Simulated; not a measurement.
Start of a relaxation of Ni-slab on MoS2 (a run towards one local minimum of the spacing) (MoS2 trigonal-prismatic (1H); layers strained to one cell; started ferromagnetic):

```xyz
40
Lattice="6.3080 0.0000 0.0000 -3.1540 5.4629 0.0000 0.0000 0.0000 30.0480" Properties=species:S:1:pos:R:3 pbc="T T T"
S      1.5770     0.9105     9.0000
S      0.0000     3.6419     9.0000
S      4.7310     0.9105     9.0000
S      3.1540     3.6419     9.0000
Mo     0.0000     1.8209    10.5600
Mo    -1.5770     4.5524    10.5600
Mo     3.1540     1.8209    10.5600
Mo     1.5770     4.5524    10.5600
S      1.5770     0.9105    12.1200
S      0.0000     3.6419    12.1200
S      4.7310     0.9105    12.1200
S      3.1540     3.6419    12.1200
Ni     1.3517     0.2601    15.0200
Ni     0.9011     2.6014    15.0200
Ni     0.4506     4.9426    15.0200
Ni     3.1540     1.8209    15.0200
Ni     2.7034     4.1622    15.0200
Ni     5.4068     1.0405    15.0200
Ni    -1.3517     3.3818    15.0200
Ni     1.8023     1.5608    17.0292
Ni     1.3517     3.9020    17.0292
Ni     4.0551     0.7804    17.0292
Ni     3.6046     3.1216    17.0292
Ni     0.0000     0.0000    17.0292
Ni    -0.4506     2.3412    17.0292
Ni    -0.9011     4.6825    17.0292
Ni     2.7034     0.5203    19.0384
Ni     2.2528     2.8615    19.0384
Ni     1.8023     5.2027    19.0384
Ni     4.5057     2.0811    19.0384
Ni    -2.2528     4.4223    19.0384
Ni     0.4506     1.3007    19.0384
Ni     0.0000     3.6419    19.0384
Ni     1.3517     0.2601    21.0475
Ni     0.9011     2.6014    21.0475
Ni     0.4506     4.9426    21.0475
Ni     3.1540     1.8209    21.0475
Ni     2.7034     4.1622    21.0475
Ni     5.4068     1.0405    21.0475
Ni    -1.3517     3.3818    21.0475
```
Starting moments (μB, in the order of the record's atoms S S S S Mo Mo Mo Mo S S S S Ni Ni Ni Ni Ni Ni Ni Ni Ni Ni Ni Ni Ni Ni Ni Ni Ni Ni Ni Ni Ni Ni Ni Ni Ni Ni Ni Ni): 0.0 0.0 0.0 0.0 0.0 0.0 0.0 0.0 0.0 0.0 0.0 0.0 0.7 0.7 0.7 0.7 0.7 0.7 0.7 0.7 0.7 0.7 0.7 0.7 0.7 0.7 0.7 0.7 0.7 0.7 0.7 0.7 0.7 0.7 0.7 0.7 0.7 0.7 0.7 0.7.

The numbers are results of PBE+D3(BJ) (plane waves to 420 eV, PAW), not measurements. No spin–orbit coupling. Its k-point mesh 6×6×1, Fermi–Dirac width 0.05 eV. A dipole correction is on.

Held fixed: the whole cell; x and y of atoms 27, 28, 29, 30, 31, 32, 33, 34, 35, 36, 37, 38, 39, 40 are held; free forces relaxed under 0.02 eV/Å.

Task: What does it relax into, and how much energy is released?

Result: The energy falls by 1.657 eV, and the end has space group P3, which the start had and the run cannot lower; the largest move of an atom within the cell is 0.622 Å (S10).

```xyz
40
Lattice="6.3080 0.0000 0.0000 -3.1540 5.4629 0.0000 0.0000 0.0000 30.0480" Properties=species:S:1:pos:R:3 pbc="T T T"
S      1.5801     0.9088     9.5039
S      0.0000     3.6419     9.5003
S      4.7309     0.9140     9.5039
S      3.1510     3.6400     9.5039
Mo     0.0014     1.8280    11.0616
Mo    -1.5716     4.5477    11.0616
Mo     3.1540     1.8210    11.0746
Mo     1.5702     4.5500    11.0616
S      1.5679     0.8935    12.6404
S      0.0000     3.6419    12.7418
S      4.7502     0.9110    12.6404
S      3.1439     3.6583    12.6404
Ni     1.3524     0.3020    14.7145
Ni     0.8900     2.6141    14.7351
Ni     0.4451     4.9266    14.7351
Ni     3.1540     1.8210    14.8224
Ni     2.7393     4.1406    14.7145
Ni     5.3702     1.0202    14.7145
Ni    -1.3351     3.3850    14.7351
Ni     1.7960     1.5708    16.8068
Ni     1.3593     3.9012    16.7861
Ni     4.0496     0.7700    16.8068
Ni     3.6163     3.1221    16.8068
Ni     0.0000     0.0000    16.7582
Ni    -0.4551     2.3351    16.7861
Ni    -0.9042     4.6894    16.7861
Ni     2.7034     0.5203    18.8450
Ni     2.2528     2.8615    18.8450
Ni     1.8023     5.2027    18.8311
Ni     4.5057     2.0811    18.8450
Ni    -2.2528     4.4223    18.8311
Ni     0.4506     1.3007    18.8311
Ni     0.0000     3.6419    18.8292
Ni     1.3517     0.2601    20.8793
Ni     0.9011     2.6014    20.8797
Ni     0.4506     4.9426    20.8797
Ni     3.1540     1.8210    20.8886
Ni     2.7034     4.1622    20.8793
Ni     5.4068     1.0405    20.8793
Ni    -1.3517     3.3818    20.8797
```
Starting moments (μB, in the order of the record's atoms S S S S Mo Mo Mo Mo S S S S Ni Ni Ni Ni Ni Ni Ni Ni Ni Ni Ni Ni Ni Ni Ni Ni Ni Ni Ni Ni Ni Ni Ni Ni Ni Ni Ni Ni): 0.0 0.0 0.0 0.0 0.0 0.0 0.0 0.0 0.0 0.0 0.0 0.0 0.7 0.7 0.7 0.7 0.7 0.7 0.7 0.7 0.7 0.7 0.7 0.7 0.7 0.7 0.7 0.7 0.7 0.7 0.7 0.7 0.7 0.7 0.7 0.7 0.7 0.7 0.7 0.7.
